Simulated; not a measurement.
Take SiC (space group P6_422, No. 181; a = 3.066 Å, c = 7.031 Å; a hypothetical phase, not in the database extracts checked) as the base.

Levels (PAW): PBEsol (420 eV, no SOC); r2SCAN (500 eV, without spin-orbit coupling); HSE06 (420 eV, without spin-orbit coupling).

One geometry, relaxed with PBEsol, under each level:

```csv
level,band gap,lowest conduction level above the VBM at special points,pressure
PBEsol,0.77 eV,M 0.77 eV; L 1.81 eV; K 2.51 eV; H 2.78 eV,0.00 GPa
r2SCAN,1.17 eV,M 1.17 eV; L 2.26 eV; K 3.08 eV; H 3.23 eV,1.32 GPa
HSE06,?,?,–
```

Task: Give the withheld HSE06 results, with the conduction levels at M, L, K and Γ (H was not computed with HSE06).

Result: 
- HSE06, band gap: 1.63 eV
- HSE06, lowest conduction level above the VBM at special points: M 1.63 eV; L 2.73 eV; K 3.55 eV; Γ 4.38 eV

Single points use the geometry relaxed with PBEsol. Their cutoffs differ, which shifts pressures a little. HSE06 gaps are upper bounds (no full band path). Whether these cells are dynamically stable was not tested. The base started in P3_121 and relaxed to P6_422 at this level.
